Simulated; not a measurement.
Mg2Sn, response to strain

Take Mg₂Sn (space group Fm-3m, No. 225; relaxed with 0.1 eV smearing) as the base.

```xyz
3
Lattice="0.0000 3.4088 3.4088 3.4088 0.0000 3.4088 3.4088 3.4088 0.0000" Properties=species:S:1:pos:R:3 pbc="T T T"
Sn     0.0000     0.0000     0.0000
Mg     1.7044     1.7044     1.7044
Mg     5.1132     5.1132     5.1132
```

Cartesian axes are those of the cell as printed.

Strains are applied to the cell and any free atomic positions relax; under biaxial strain the out-of-plane vector relaxes too; under stress the whole cell relaxes.

All numbers come from Kohn–Sham DFT with the PBE functional, run with PAW and 420 eV plane waves, no spin-orbit coupling.

Notes on the quantities. energy relative to the base: free energy F; in-plane stress: mean in-plane stress (compression positive).

| change | out-of-plane strain | energy relative to the base | in-plane stress |
|---|---|---|---|
| base | – | 0 meV/atom | – |
| biaxial strain −3.56 %, plane normal [001], relaxed out of plane | +2.61 % | +18 meV/atom | +3.2 GPa |
| biaxial strain −1.11 %, plane normal [001], relaxed out of plane | +0.81 % | +1.6 meV/atom | +0.9 GPa |
| biaxial strain +0.79 %, plane normal [001], relaxed out of plane | -0.59 % | +0.8 meV/atom | -0.6 GPa |
| biaxial strain −1.95 %, plane normal [111], relaxed out of plane | +1.04 % | +5.9 meV/atom | +1.9 GPa |
| biaxial strain −0.53 %, plane normal [111], relaxed out of plane | +0.29 % | +0.4 meV/atom | +0.5 GPa |
| biaxial strain +3.52 %, plane normal [111], relaxed out of plane | -1.75 % | +17 meV/atom | -2.7 GPa |
| biaxial strain +4.98 %, plane normal [111], relaxed out of plane | -2.44 % | +32 meV/atom | -3.6 GPa |
| uniaxial strain ε_zz = −0.19 % | – | 0.0 meV/atom | – |
| uniaxial stress, 3 GPa tension along z | – | +13 meV/atom | – |

Beyond what the load breaks, stability against distortions was not tested.
